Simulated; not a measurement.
## Hypothetical Pm-3n GaN, pressure series

Take GaN (space group Pm-3n, No. 223; a hypothetical phase, not in the database extracts checked) as the base.

```xyz
12
Lattice="5.5714 0.0000 0.0000 0.0000 5.5714 0.0000 0.0000 0.0000 5.5714" Properties=species:S:1:pos:R:3 pbc="T T T"
Ga     1.3928     0.0000     2.7857
Ga     4.1785     0.0000     2.7857
Ga     2.7857     4.1785     0.0000
Ga     2.7857     1.3928     0.0000
Ga     0.0000     2.7857     4.1785
Ga     0.0000     2.7857     1.3928
N      1.3928     2.7857     0.0000
N      4.1785     2.7857     0.0000
N      0.0000     4.1785     2.7857
N      0.0000     1.3928     2.7857
N      2.7857     0.0000     4.1785
N      2.7857     0.0000     1.3928
```

Cell and atoms are relaxed at each pressure.

The values are results of an electronic-structure code, PBE, PAW, cutoff 420 eV, without spin-orbit coupling, not measurements.

```csv
case,band gap,electron mass,volume per atom
base,1.50 eV,0.19 mₑ (at Γ),14.41 Å³
pressure −2 GPa,1.43 eV,0.18 mₑ (at Γ),14.63 Å³
pressure −1 GPa,[?],0.19 mₑ (at Γ),[?]
pressure 0.3 GPa,1.51 eV,0.19 mₑ (at Γ),14.38 Å³
pressure 0.7 GPa,1.52 eV,0.19 mₑ (at Γ),14.34 Å³
pressure 3 GPa,1.58 eV,0.20 mₑ (at Γ),14.11 Å³
pressure 5 GPa,1.63 eV,0.21 mₑ (at Γ),13.93 Å³
pressure 7.5 GPa,1.68 eV,0.21 mₑ (at Γ),13.72 Å³
pressure 10 GPa,1.73 eV,0.22 mₑ (at Γ),13.53 Å³
```

Question: Complete the table.

Answer: 
- pressure −1 GPa, band gap: 1.47 eV
- pressure −1 GPa, volume per atom: 14.52 Å³

Load acts through the strain it causes; cell and atoms are relaxed under it. Effective masses come from finite differences of ±0.01 Å⁻¹. No phonon test of stability was made. No other phases were tried under pressure.
